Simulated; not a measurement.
Surface energy of the (100) surface of zinc-blende GaAs in its 1x1 cell (cut with top plane Ga, bottom plane As), relaxed from an ideal cut (the real face may reconstruct), with unlike faces, outermost plane spacing 1.44 Å in the ideal cut, from a spin-polarised start, worked from total energies, which count from the potentials' own zero.

Calculation: PBE (plane waves to 420 eV, PAW).

Set-up: 10 atoms, As5Ga5, 12.9 Å thick at the start; mesh 6x6x1; 0.025 eV smearing; dipole correction on; all atoms relaxed; held to the start's symmetry, so lower structures may exist; spin-polarised from one start with parallel moments (other orders not tried), ending with about 0.1 μB a cell, a value that depends on the mesh; orders that need a larger cell were not tried, no spin-orbit, no U. The slab shows no gap over 0.04 eV on its mesh.

```tsv
quantity	value
slab, As5Ga5	-43196.1509 eV
bulk cell, AsGa, on the slab's in-plane mesh	-8639.8508 eV
area of one face	16.506 Å²
```

Task: What surface energy follows, as the mean over the slab's two faces?

Result: the slab holds N = 5 bulk cells, so E(slab) − N·E(bulk) = 3.103 eV. Divided by 2A = 33.01 Å² this is 94.0 meV/Å², and with 1 eV/Å² = 16.02 J/m², γ = 1.51 J/m².
